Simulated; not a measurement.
**WS2: stacking variants**

Base system: WS2 in the 2H-MoS2 type structure (space group P6_3/mmc, No. 194; layered, stacked along the Cartesian z axis).

```xyz
6
Lattice="3.1541 0.0000 0.0000 -1.5770 2.7315 0.0000 0.0000 0.0000 12.1373" Properties=species:S:1:pos:R:3 pbc="T T T"
W      0.0000     1.8210     3.0343
W      1.5770     0.9105     9.1030
S      0.0000     1.8210     7.5283
S      1.5770     0.9105     1.4596
S      1.5770     0.9105     4.6091
S      0.0000     1.8210    10.6777
```

Each stacking is fully relaxed; a/√3 is a third of the long diagonal of a hexagonal layer's cell, and shifts in brackets are in units of the in-plane vectors.

The values are results of DFT with PBE-D3(BJ), PAW potentials and a 420 eV plane-wave cutoff, spin-orbit coupling left out, not measurements.

Notes on the quantities. energy relative to the base: σ→0; gap character: in this cell's own zone, which can be folded.

```tsv
case	energy relative to the base	band gap	gap character	density
base	0 meV/atom	0.88 eV	indirect, Γ → K–Γ (47 % along)	7.88 g/cm³
one layer a cell, next layer not shifted, start P-6m2	+33 meV/atom	1.28 eV	indirect, A → k = (0.167, 0.167, 0) in the run's primitive reciprocal basis	7.18 g/cm³
two layers a cell, second turned by 180° and shifted by a/√3 the other way, start P6_3/mmc	+8 meV/atom	0.96 eV	indirect, Γ → K–Γ (47 % along)	7.79 g/cm³
two layers a cell, second shifted by a/√3 one way, start P-6m2	+1 meV/atom	0.90 eV	indirect, Γ → K–Γ (47 % along)	7.89 g/cm³
one layer a cell, next layer shifted by a/√3 one way, start R3m	0 meV/atom	0.91 eV	indirect, T → Γ–S₀ (50 % along)	7.89 g/cm³
two layers a cell, second turned by 180° and shifted by a/√3 one way, start P6_3/mmc	+31 meV/atom	1.26 eV	–	7.21 g/cm³
```

Spin-orbit coupling, missing from the scalar runs, can matter with W. No phonon test of stability was made. k-point labels follow each cell's own Brillouin zone.
